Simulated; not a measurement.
A periodic model of liquid or glassy (it is in mid-quench) Si20O47Hf4: The frame is taken from the quench, at a set temperature of 2537 K (mean kinetic temperature of the ramp that ends there 2870 K), run with the CHGNet potential and a short-range wall. O atoms were pushed apart under 1.9 Å during the dynamics, to hinder bonds among them. The volume is set by the preparation, not predicted. It is a model cell: composition and starting density were chosen by hand, and all elements were melted together. Formal charges leave 2 electrons over. The stretch lasted under a few ps.

```
CELL_PARAMETERS angstrom
     10.17413     0.00000     0.00000
      0.00000    10.17413     0.00000
      0.00000     0.00000    10.17413
ATOMIC_POSITIONS crystal
  Si 0.92489 0.46330 0.06688
  Si 0.08496 0.20575 0.01877
  Si 0.47430 0.87064 0.42341
  Si 0.97347 0.24496 0.57961
  Si 0.03880 0.94973 0.59770
  Si 0.64644 0.63108 0.37261
  Si 0.97530 0.97733 0.17413
  Si 0.60378 0.11675 0.48457
  Si 0.40801 0.98339 0.66684
  Si 0.61859 0.88253 0.88961
  Si 0.18071 0.83816 0.35507
  Si 0.35512 0.31712 0.03739
  Si 0.08386 0.58065 0.31450
  Si 0.39649 0.58663 0.17125
  Si 0.83994 0.75151 0.70139
  Si 0.86269 0.75365 0.99775
  Si 0.20124 0.44301 0.55433
  Si 0.17077 0.03810 0.81329
  Si 0.38514 0.85442 0.99897
  Si 0.56809 0.10113 0.03209
  O  0.39661 0.71195 0.05766
  O  0.39229 0.45404 0.10557
  O  0.50474 0.13281 0.60428
  O  0.83982 0.56249 0.98345
  O  0.87420 0.99847 0.28480
  O  0.00434 0.34148 0.97424
  O  0.02555 0.10558 0.54812
  O  0.54914 0.65015 0.25974
  O  0.66878 0.47151 0.44049
  O  0.26575 0.57894 0.64520
  O  0.27979 0.10288 0.71350
  O  0.11116 0.47637 0.42070
  O  0.91786 0.77982 0.85483
  O  0.22855 0.24153 0.13189
  O  0.83052 0.60426 0.65455
  O  0.48265 0.99476 0.12325
  O  0.96243 0.83537 0.09271
  O  0.97601 0.12847 0.10887
  O  0.12909 0.94837 0.25151
  O  0.89059 0.24572 0.42879
  O  0.33886 0.86433 0.35508
  O  0.07586 0.14485 0.88632
  O  0.58787 0.96102 0.35453
  O  0.82990 0.41334 0.17295
  O  0.47096 0.83772 0.86884
  O  0.31418 0.34615 0.57035
  O  0.81470 0.27226 0.65194
  O  0.69665 0.80541 0.03083
  O  0.32144 0.36508 0.89164
  O  0.24538 0.91438 0.93362
  O  0.01468 0.53134 0.18100
  O  0.58178 0.75223 0.48269
  O  0.07597 0.72979 0.37429
  O  0.47763 0.21384 0.01326
  O  0.61493 0.18804 0.35851
  O  0.70742 0.81514 0.76577
  O  0.90429 0.81873 0.57026
  O  0.10007 0.91400 0.72187
  O  0.71172 0.15706 0.13215
  O  0.78348 0.70291 0.32547
  O  0.06111 0.36899 0.62195
  O  0.72007 0.00144 0.54410
  O  0.56728 0.47948 0.71215
  O  0.15253 0.94572 0.47822
  O  0.26546 0.59510 0.27611
  O  0.40931 0.86046 0.56615
  O  0.63516 0.03828 0.87326
  Hf 0.79184 0.25363 0.27318
  Hf 0.73896 0.44701 0.63134
  Hf 0.78128 0.87293 0.39929
  Hf 0.40268 0.50665 0.77069
```

Level of theory: PBE, scalar-relativistic without spin-orbit coupling (plane waves to 420 eV, PAW). Sampling: the zone centre alone; Fermi-Dirac width 0.1 eV; no spin polarisation.

Question: What static pressure (without the ions' kinetic part) does the frame have on this sampling and cutoff?

Answer: 2.19 GPa

Question: Predict the force on each atom.

Answer: 
```tsv
atom	Fx	Fy	Fz
Si1	2.00	-1.67	-1.27
Si2	0.23	5.66	7.71
Si3	3.29	-2.03	-0.10
Si4	-5.48	3.18	-1.70
Si5	-1.33	1.91	-10.69
Si6	1.01	-2.02	3.94
Si7	5.35	-0.90	-0.37
Si8	2.33	-6.07	4.54
Si9	0.60	3.75	1.15
Si10	5.63	-2.32	-0.58
Si11	2.05	6.49	0.85
Si12	-1.43	-2.59	0.27
Si13	3.88	0.37	-3.32
Si14	-0.43	6.73	4.66
Si15	-0.83	1.63	4.75
Si16	-3.70	-1.84	0.10
Si17	-1.68	1.52	1.81
Si18	3.21	-3.43	0.23
Si19	-2.17	4.19	1.52
Si20	6.86	-4.19	2.94
O21	-0.84	-2.84	1.93
O22	1.55	-2.57	-0.55
O23	-1.66	-1.57	0.01
O24	0.55	4.57	-0.94
O25	-2.23	-0.09	2.13
O26	-0.42	2.45	2.24
O27	-0.04	-2.97	3.08
O28	-5.56	-2.18	-4.77
O29	0.53	2.78	-0.09
O30	-0.60	-1.23	-0.07
O31	-0.59	-1.44	0.80
O32	-0.01	-1.17	1.73
O33	0.95	-0.61	-3.16
O34	-0.58	0.42	-4.60
O35	1.24	0.62	0.39
O36	-0.84	-2.49	-3.60
O37	-0.50	0.46	0.31
O38	0.73	-1.50	0.69
O39	-2.50	0.26	-3.76
O40	2.24	1.35	1.53
O41	-1.60	-1.67	-3.70
O42	1.49	-4.72	-6.66
O43	-1.36	-0.89	0.40
O44	-3.32	-2.74	2.26
O45	0.15	-1.20	-1.19
O46	2.46	-1.00	0.20
O47	2.10	0.07	0.53
O48	1.72	0.41	-2.54
O49	-0.02	1.19	-1.30
O50	-0.28	1.59	-0.04
O51	2.70	2.25	0.99
O52	2.20	-2.55	-2.05
O53	-2.60	-3.26	-0.16
O54	-3.88	5.89	-0.77
O55	1.19	5.29	-3.35
O56	-1.58	0.04	-0.77
O57	2.14	2.71	0.14
O58	2.46	-0.14	8.51
O59	-3.27	-1.93	-3.92
O60	0.12	-2.69	-0.42
O61	0.31	-0.10	0.45
O62	-0.11	1.74	-0.79
O63	2.91	-0.48	-0.27
O64	-1.14	-3.27	1.78
O65	0.70	0.77	-1.72
O66	-1.06	1.87	2.90
O67	-1.12	1.67	3.44
Hf68	-2.04	-0.53	-1.02
Hf69	-1.99	-2.24	-2.17
Hf70	-2.12	4.43	2.40
Hf71	-5.97	-1.12	-0.87
```
(forces in eV/Å)
